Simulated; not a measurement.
**Point defect W interstitial in silicon**

The numbers are results of PBE, PAW (plane waves to 420 eV), not measurements. The supercell holds 64 host sites (2×2×2 repeats of a cell of 8 atoms), with a 2×2×2 shifted k-point sampling for the final energies. Site at the start: void with 4Si nearest. Finite-size correction: monopole term and site-potential alignment. Dielectric constants: PBE linear response of the host. Host gap at this level: 0.61 eV. A cell of this size leaves errors of a few tenths of an eV. The semilocal functional narrows the gap, so deep levels can fall outside it. Spin–orbit coupling is left out, which matters for these heavy elements. Each state is the lowest found from its start.

Formation energies E_f are given with the Fermi level at the valence-band maximum. Chemical conditions: impurity bounded by its compound with the host (Δμ(W) = -1.02 eV, bounded by tetragonal WSi2; only phases computed here count, gases as isolated molecules at 0 K). Reference phases: W: bcc W.

The name describes the start; the neighbours show where the atoms ended.

Charges with a result: +2, +1, 0, −1. Others weren't obtained, and one of them could lie lower, also by skipping a charge.

```json
[
 {"charge": "+2†", "moment (μB)": "2.0", "largest move off a lattice site (Å)": "0.10", "neighbours of the last W atom of the defect at the end (Å)": "Si 2.47, Si 2.47, Si 2.47, Si 2.47", "image correction with alignment (eV)": "1.06", "E_f, impurity bounded by its compound with the host (eV)": "–", "above the lowest spin state (eV)": "0.00"},
 {"charge": "+2†", "moment (μB)": "not spin-polarised", "largest move off a lattice site (Å)": "0.15", "neighbours of the last W atom of the defect at the end (Å)": "Si 2.45, Si 2.45, Si 2.49, Si 2.49", "image correction with alignment (eV)": "1.05", "E_f, impurity bounded by its compound with the host (eV)": "–", "above the lowest spin state (eV)": "0.01"},
 {"charge": "+1†", "moment (μB)": "1.0", "largest move off a lattice site (Å)": "0.12", "neighbours of the last W atom of the defect at the end (Å)": "Si 2.45, Si 2.46, Si 2.46, Si 2.49", "image correction with alignment (eV)": "0.42", "E_f, impurity bounded by its compound with the host (eV)": "–", "above the lowest spin state (eV)": "0.00"},
 {"charge": "+1†", "moment (μB)": "1.0", "largest move off a lattice site (Å)": "0.12", "neighbours of the last W atom of the defect at the end (Å)": "Si 2.45, Si 2.46, Si 2.46, Si 2.49", "image correction with alignment (eV)": "0.42", "E_f, impurity bounded by its compound with the host (eV)": "–", "above the lowest spin state (eV)": "0.00"},
 {"charge": "0†", "moment (μB)": "not spin-polarised", "largest move off a lattice site (Å)": "0.09", "neighbours of the last W atom of the defect at the end (Å)": "Si 2.46, Si 2.46, Si 2.46, Si 2.46", "image correction with alignment (eV)": "0.00", "E_f, impurity bounded by its compound with the host (eV)": "4.08", "above the lowest spin state (eV)": "0.00"},
 {"charge": "0†", "moment (μB)": "0.0", "largest move off a lattice site (Å)": "0.09", "neighbours of the last W atom of the defect at the end (Å)": "Si 2.46, Si 2.46, Si 2.46, Si 2.46", "image correction with alignment (eV)": "0.00", "E_f, impurity bounded by its compound with the host (eV)": "4.08", "above the lowest spin state (eV)": "0.00"},
 {"charge": "−1†", "moment (μB)": "1.0", "largest move off a lattice site (Å)": "0.10", "neighbours of the last W atom of the defect at the end (Å)": "Si 2.47, Si 2.47, Si 2.47, Si 2.47", "image correction with alignment (eV)": "-0.19", "E_f, impurity bounded by its compound with the host (eV)": "–", "above the lowest spin state (eV)": "0.00"},
 {"charge": "−1†", "moment (μB)": "1.0", "largest move off a lattice site (Å)": "0.10", "neighbours of the last W atom of the defect at the end (Å)": "Si 2.47, Si 2.47, Si 2.47, Si 2.47", "image correction with alignment (eV)": "-0.19", "E_f, impurity bounded by its compound with the host (eV)": "–", "above the lowest spin state (eV)": "0.00"}
]
```

† Not settled in this cell, so no level is given: charge +2: a level filled in part, carriers not clearly localised, level within 0.1 eV of a band edge or past it; charge +1: carriers not clearly localised, level within 0.1 eV of a band edge or past it; charge 0: carriers not clearly localised; charge −1: a level filled in part, carriers not clearly localised, level within 0.1 eV of a band edge or past it.

Starting moments that weren't kept: charge +2 began with 4 μB and ended with 2.0; charge +1 began with 5 μB and ended with 1.0; charge 0 began with 4 μB and ended with 0.0; charge −1 began with 3 μB and ended with 1.0.
